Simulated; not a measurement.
A 64-atom cell of Er on the B site in zinc-blende BP, charge −1, off equilibrium (a step of a relaxation). Calculation: PBE, PAW (plane waves to 420 eV). 2×2×2 shifted k-points, spin-polarised from a moment of 2 μB. The relaxation began from the geometry relaxed at the charge before, with small random moves. Other starts of this defect can end lower.

```
64
Lattice="9.097 0.000 0.000 0.000 0.000 -9.097 0.000 9.097 0.000" Properties=species:S:1:pos:R:3 pbc="T T T"
Er     0.554    -0.556     0.552
B     -0.018     2.257    -2.252
B      2.341     2.366    -0.015
B      2.339     0.049    -2.370
P      1.120     3.427    -1.161
P      1.122     1.159    -3.428
P      3.410     1.164    -1.157
P      3.396     3.417    -3.418
B     -0.007     4.553    -0.025
B     -0.054     6.761    -2.366
B      2.331     6.781    -0.049
B      2.260     4.565    -2.299
P      1.407     7.706    -1.553
P      1.108     5.661    -3.472
P      3.436     5.660    -1.162
P      3.438     7.985    -3.474
B     -0.037     0.033    -4.538
B     -0.052     2.389    -6.763
B      2.252     2.298    -4.565
B      2.303     0.066    -6.780
P      1.101     3.463    -5.672
P      1.390     1.534    -7.724
P      3.440     1.159    -5.660
P      3.440     3.469    -7.983
B     -0.020     4.534    -4.540
B     -0.072     6.787    -6.783
B      2.248     6.848    -4.585
B      2.257     4.579    -6.837
P      1.093     7.996    -5.695
P      1.096     5.702    -7.995
P      3.387     5.709    -5.705
P      3.394     7.979    -8.010
B      4.543     0.009    -0.037
B      4.545     2.287    -2.272
B      6.858     2.268    -0.023
B      6.833     0.028    -2.249
P      5.697     3.402    -1.135
P      5.685     1.144    -3.397
P      8.002     1.092    -1.074
P      7.950     3.408    -3.404
B      4.561     4.540    -0.021
B      4.533     6.833    -2.300
B      6.713     6.771    -0.042
B      6.804     4.544    -2.285
P      5.672     7.966    -1.157
P      5.674     5.695    -3.425
P      7.946     5.702    -1.156
P      7.942     7.974    -3.428
B      4.564     0.021    -4.537
B      4.538     2.294    -6.836
B      6.805     2.291    -4.535
B      6.720     0.053    -6.751
P      5.667     3.420    -5.688
P      5.667     1.161    -7.964
P      7.940     1.152    -5.681
P      7.937     3.426    -7.973
B      4.526     4.564    -4.561
B      4.517     6.840    -6.841
B      6.796     6.832    -4.566
B      6.788     4.561    -6.833
P      5.627     7.988    -5.660
P      5.625     5.663    -7.990
P      7.932     5.652    -5.660
P      7.554     7.708    -7.697
```

Task: Which atoms (counted from 1) feel the largest forces, and how much energy is released by the end of this relaxation?

Result: 
| atom | Fx | Fy | Fz | size (eV/Å) |
|---|---|---|---|---|
| P22 | -0.48 | 0.15 | 0.45 | 0.68 |
| B3 | 0.01 | 0.32 | -0.54 | 0.63 |
| B35 | -0.48 | -0.08 | 0.21 | 0.53 |
Relaxation lowers the energy by 0.093 eV.
